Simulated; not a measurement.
A structure of (CdS)11/(CdSe)7 zinc blende (110) superlattice on CdSe (CdS and CdSe held in this type, which need not be the stable form) off equilibrium:

```xyz
36
Lattice="4.3817 0.0000 0.0000 0.0000 6.1948 0.0000 0.0000 0.0000 37.6537" Properties=species:S:1:pos:R:3 pbc="T T T"
Cd     0.0000     0.0000     0.0000
S      2.1908     1.5487     0.0000
Cd     2.1908     3.0974     2.0289
S      0.0000     4.6461     2.0289
Cd     0.0000     0.0000     4.0578
S      2.1908     1.5487     4.0578
Cd     2.1908     3.0974     6.0867
S      0.0000     4.6461     6.0867
Cd     0.0000     0.0000     8.1156
S      2.1908     1.5487     8.1156
Cd     2.1908     3.0974    10.1445
S      0.0000     4.6461    10.1445
Cd     0.0000     0.0000    12.1734
S      2.1908     1.5487    12.1734
Cd     2.1908     3.0974    14.2023
S      0.0000     4.6461    14.2023
Cd     0.0000     0.0000    16.2312
S      2.1908     1.5487    16.2312
Cd     2.1908     3.0974    18.2601
S      0.0000     4.6461    18.2601
Cd     0.0000     0.0000    20.2890
S      2.1908     1.5487    20.2890
Cd     2.1908     3.0974    22.3989
Se     0.0000     4.6461    22.3989
Cd     0.0000     0.0000    24.5897
Se     2.1908     1.5487    24.5897
Cd     2.1908     3.0974    26.7805
Se     0.0000     4.6461    26.7805
Cd     0.0000     0.0000    28.9714
Se     2.1908     1.5487    28.9714
Cd     2.1908     3.0974    31.1622
Se     0.0000     4.6461    31.1622
Cd     0.0000     0.0000    33.3530
Se     2.1908     1.5487    33.3530
Cd     2.1908     3.0974    35.5438
Se     0.0000     4.6461    35.5438
```

The numbers are results of PBE (plane waves to 420 eV, PAW), not measurements. Spin–orbit coupling is left out. Its k-point mesh 6×4×1, Fermi–Dirac width 0.01 eV.

Task: What forces act on the atoms (eV/Å, in the order given), and what is the pressure?

Result: 
```csv
atom,Fx,Fy,Fz
Cd1,0.000,0.491,0.215
S2,0.000,-0.194,-0.235
Cd3,0.000,0.277,-0.022
S4,0.000,-0.284,-0.004
Cd5,0.000,0.281,-0.001
S6,0.000,-0.279,-0.001
Cd7,0.000,0.279,-0.001
S8,0.000,-0.279,0.000
Cd9,0.000,0.279,0.000
S10,0.000,-0.279,0.000
Cd11,0.000,0.279,0.000
S12,0.000,-0.279,0.000
Cd13,0.000,0.279,0.000
S14,0.000,-0.279,0.000
Cd15,0.000,0.279,0.001
S16,0.000,-0.279,0.000
Cd17,0.000,0.281,0.001
S18,0.000,-0.279,0.001
Cd19,0.000,0.277,0.022
S20,0.000,-0.284,0.004
Cd21,0.000,0.491,-0.215
S22,0.000,-0.194,0.235
Cd23,0.000,-0.186,-0.195
Se24,0.000,-0.110,0.266
Cd25,0.000,-0.004,0.012
Se26,0.000,0.008,0.001
Cd27,0.000,-0.002,0.001
Se28,0.000,0.002,0.001
Cd29,0.000,-0.001,0.000
Se30,0.000,0.001,0.000
Cd31,0.000,-0.002,-0.001
Se32,0.000,0.002,-0.001
Cd33,0.000,-0.004,-0.012
Se34,0.000,0.008,-0.001
Cd35,0.000,-0.186,0.195
Se36,0.000,-0.110,-0.266
```

Pressure: -1.39 GPa.
